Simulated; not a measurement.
Start from InAs in the zinc blende structure (space group F-43m, No. 216; a = 6.087 Å). Axes: x, y, z lie along the cube axes.

The change: the symmetric strain tensor [0.0182 -0.0069 -0.0128; -0.0069 -0.0022 -0.0046; -0.0128 -0.0046 -0.0076], atoms relaxed at fixed cell.

Levels (PAW): PBEsol (420 eV, scalar-relativistic without spin-orbit coupling); r2SCAN (500 eV, no spin-orbit coupling).

The geometry is relaxed with PBEsol.

- PBEsol pressure = -0.4 GPa
- PBEsol smallest direct gap = 0.11 eV
- PBEsol gap character = indirect, Y–Γ (91 % along) → Γ
- PBEsol band gap = 0.03 eV

Question: How does going to r2SCAN change the pressure, smallest direct gap, gap character and band gap?

Answer: The pressure increases by 0.6 GPa to 0.2 GPa; the smallest direct gap stays essentially unchanged (0.11 eV against 0.10 eV); the gap character stays indirect, with the band edges at the same sampled points; the band gap becomes 0.07 eV (PBEsol: 0.03 eV).

Single points use the geometry relaxed with PBEsol. Their cutoffs differ, which shifts pressures a little. No phonon test of stability was made. The final runs are not spin-polarised. Both band gaps are about as small as the width of the smearing (0.05 eV). They are read from points along the band path, and the valence edge is the sampled point next to Γ, so its place and the band gaps are rough; a finer search could find smaller gaps. Real InAs is a semiconductor with a direct gap at Γ. PBEsol wrongly puts its s-like conduction state below the top of the p-like valence states, which leaves the unstrained crystal without a gap; the small gap here opens as the strain splits the p-like states. Labels are those of the standard path for the cell's own space group.
